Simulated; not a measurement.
Substrate model: Si(100) surface of dimers buckled in the p(2x2) pattern, one row of 4 dimers, 5 layers, bottom layer H-capped and fixed; cell 7.7 x 15.3 Å; about 6 Å thick over the host's atoms, 24 atoms held; the lower dihydride is canted and the layers over it are shifted sideways by a few tenths of an Å, alike in all states. All values below come from PBE-D3(BJ) (plane waves to 420 eV, PAW). k mesh 2 x 1 x 1. The slab states were run without spin polarisation. Slab thickness, cell and mesh are as stated and are not converged limits. Barriers come from a climbing-image nudged elastic band between relaxed ends, or a saddle search from its top (force threshold 0.05 eV/Å), without zero-point or thermal terms. The saddle order is not shown. The ends were relaxed from one prepared geometry each.

Structure at the top of the path for: CO2 binds by two atoms to two surface sites (intradimer).

```xyz
59
Lattice="7.6672 0.0000 0.0000 0.0000 15.3343 0.0000 0.0000 0.0000 23.5000" Properties=species:S:1:pos:R:3 pbc="T T T"
Si     1.5590     0.6548     7.9107
Si     1.9611     4.4865     7.1655
Si     3.7920     0.6512     7.1760
Si     4.1924     4.4974     7.8980
Si     1.0625     2.4502     6.4150
Si     1.0628     6.5111     6.4212
Si     4.6848     2.6845     6.4301
Si     4.6960     6.2856     6.3970
Si     2.8717     2.4439     4.8901
Si     2.8891     6.2834     4.8943
Si     6.7018     2.5464     5.1630
Si     6.7225     6.3732     5.1514
Si     2.8682     0.5156     3.5653
Si     2.8825     4.3560     3.5691
Si     6.6982     0.6312     3.7557
Si     6.7193     4.4610     3.7498
Si     0.9584     0.9584     2.3759
Si     0.9584     4.7920     2.3759
Si     4.7920     0.9584     2.3759
Si     4.7920     4.7920     2.3759
H      0.9316     2.4426     2.1664
H      0.8177     0.3790     1.0044
H      0.9605     6.2764     2.1726
H      0.8484     4.2164     1.0000
H      4.7891     2.4428     2.1720
H      4.9015     0.3820     1.0003
H      4.8185     6.2763     2.1671
H      4.9320     4.2127     1.0043
Si     1.6048     8.3239     7.8596
Si     1.9618    12.1574     7.1664
Si     3.8935     8.3183     7.2497
Si     4.1927    12.1402     7.8957
Si     1.0577    10.1328     6.4089
Si     1.0699    14.1905     6.4252
Si     4.6893    10.3467     6.4038
Si     4.6902    13.9485     6.4164
Si     2.8804    10.1030     4.8967
Si     2.8820    13.9410     4.8876
Si     6.7091    10.2170     5.1510
Si     6.7177    14.0462     5.1630
Si     2.8673     8.1828     3.5637
Si     2.8807    12.0083     3.5685
Si     6.7004     8.2971     3.7515
Si     6.7196    12.1348     3.7501
Si     0.9584     8.6256     2.3759
Si     0.9584    12.4591     2.3759
Si     4.7920     8.6256     2.3759
Si     4.7920    12.4591     2.3759
H      0.9316    10.1097     2.1664
H      0.8177     8.0462     1.0044
H      0.9605    13.9436     2.1726
H      0.8484    11.8835     1.0000
H      4.7891    10.1099     2.1720
H      4.9015     8.0492     1.0003
H      4.8185    13.9434     2.1671
H      4.9320    11.8799     1.0043
C      3.4980     8.2132    10.0712
O      4.4370     8.2566     9.3117
O      2.8796     8.1568    11.0575
```

```yaml
forward_barrier: 0.21 eV
backward_barrier: 0.98 eV
path_length: 4.52 Å
band_iterations: 16
movable_images: 5
Barrier without the D3 term at these geometries: 0.19 eV
cost_of_this_run: roughly 90 core-minutes
```

This adsorbed start lies 0.05 eV over the lowest one found with the same atoms.
